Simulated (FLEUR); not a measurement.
A self-consistent single point of Pb (Im-3m, 1 atom in the cell) with FLEUR.

Method: PBEsol, all-electron FLAPW (FLEUR), scalar-relativistic valence run with FLEUR.

The change in words: lattice scaled by 0.98. Reference geometry:
```yaml
crystal:
  lattice:
    - [-1.97966, 1.97966, 1.97966]
    - [1.97966, -1.97966, 1.97966]
    - [1.97966, 1.97966, -1.97966]
  atoms:
    - { symbol: Pb, position: [0.00000, 0.00000, 0.00000] }
```

Reference input (self-consistent single point, DFT, PBEsol, all-electron FLAPW (FLEUR), scalar-relativistic valence): Kmax = 4.5 1/bohr; GmaxXC = 22.5 1/bohr; xcFunctional = PBEs; jspins = 1; l_soc = F; mode = hist; fermiSmearingEnergy = 0.00367493 Htr; mesh (inpgen div1-3) = 15 15 15; inpgen gamma flag = false; Gmax = 22.5 1/bohr; numbands = 0; maxIterBroyd = 15. This run's input differs from it in these lines:

```diff
@@ -3,5 +3,5 @@
 &input film=f /
--1.9796600000 1.9796600000 1.9796600000
-1.9796600000 -1.9796600000 1.9796600000
-1.9796600000 1.9796600000 -1.9796600000
+-1.9400670000 1.9400670000 1.9400670000
+1.9400670000 -1.9400670000 1.9400670000
+1.9400670000 1.9400670000 -1.9400670000
 1.8897261246
@@ -43,5 +43,5 @@
          <bravaisMatrix>
-            <row-1>   -3.7410152198256359     3.7410152198256359     3.7410152198256359</row-1>
-            <row-2>    3.7410152198256359    -3.7410152198256359     3.7410152198256359</row-2>
-            <row-3>    3.7410152198256359     3.7410152198256359    -3.7410152198256359</row-3>
+            <row-1>   -3.6661952933743480     3.6661952933743480     3.6661952933743480</row-1>
+            <row-2>    3.6661952933743480    -3.6661952933743480     3.6661952933743480</row-2>
+            <row-3>    3.6661952933743480     3.6661952933743480    -3.6661952933743480</row-3>
          </bravaisMatrix>
```

Output, abridged:

```
 Iteration:     1   Distance:      11.22972508 me/bohr^3
 Iteration:     2   Distance:      10.56304727 me/bohr^3
 Iteration:     3   Distance:       3.41022219 me/bohr^3
 Iteration:     4   Distance:       0.25731684 me/bohr^3
 Iteration:     5   Distance:       0.26025012 me/bohr^3
   [... 3 lines left out ...]
 Iteration:     9   Distance:       0.00017564 me/bohr^3
 Iteration:    10   Distance:       0.00006471 me/bohr^3
 Iteration:    11   Distance:       0.00001405 me/bohr^3
 Iteration:    12   Distance:       0.00000198 me/bohr^3
 Run finished successfully
 Stop message:
   Structural relaxation: Done

[file out, last iteration]
             iter=     13
[...]
          total density-effective poten   -3.7291195723E+04
          total charge density-energy d   -3.8465652037E+02
 Updated energy parameters for spin:           1
[...]
 fermi energy and band-weighting factors:

[...]
FERMIE:
          first approx. to ef    (T=0)  :   0.326686 htr   (energy of the highest occ. eigenvalue)
          number of occ. states  (T=0)  :       1199
          first approx. to seigv (T=0)  : -18.363760 htr
          sum of weights of occ. states :  10.012741
          sum of semicore charge        :   0.000000 e
FERHIS:  Fermi-Energy by histogram:
          bandgap                     :   0.001170 htr
   [... lines left out ...]
          charge neutrality (T=0)     :   0.025481    (zero if the highest occ. eigenvalue is "entirely" occupied)
     EF_NEWTON:  Adjust Fermi-Energy by Newton-Method.
 Direct bandgap for spin            1 :    1.3039669476767268E-002  Htr
   [... lines left out ...]
 ---->    (input%tkb*entropy) TS=              0.0007409691 htr
 ---->    free energy=                    -20922.6675076559 htr
      extrapolation for T->0
 ---->    total electron energy=          -20922.6671371714 htr
 ***** TOTAL FORCES ON ATOMS *****
 TOTAL FORCE FOR ATOM TYPE=  1  X=  0.000   Y=  0.000   Z=  0.000
                       FX_TOT= 0.000000 FY_TOT= 0.000000 FZ_TOT= 0.000000
 Structural relaxation: Done
```

The run converged in 12 iterations. FLEUR gives forces in its relaxation mode, with a further iteration, so its stop message speaks of a relaxation. Against the reference run the free energy drops by 1.5 meV/atom.

The starting cell comes from a database of computed structures (which also holds hypothetical and non-ambient phases and stackings), without a prior relaxation at this level. For this run, on top of that: lattice scaled by 0.98. Spin-orbit coupling is off. Values depend on the basis (sphere radii, cutoffs, local orbitals), which need not be converged. The log's line on a gap gives a spacing of levels on this mesh, which the program prints for metals too.

Cost on one core of a shared machine: roughly 40 s.
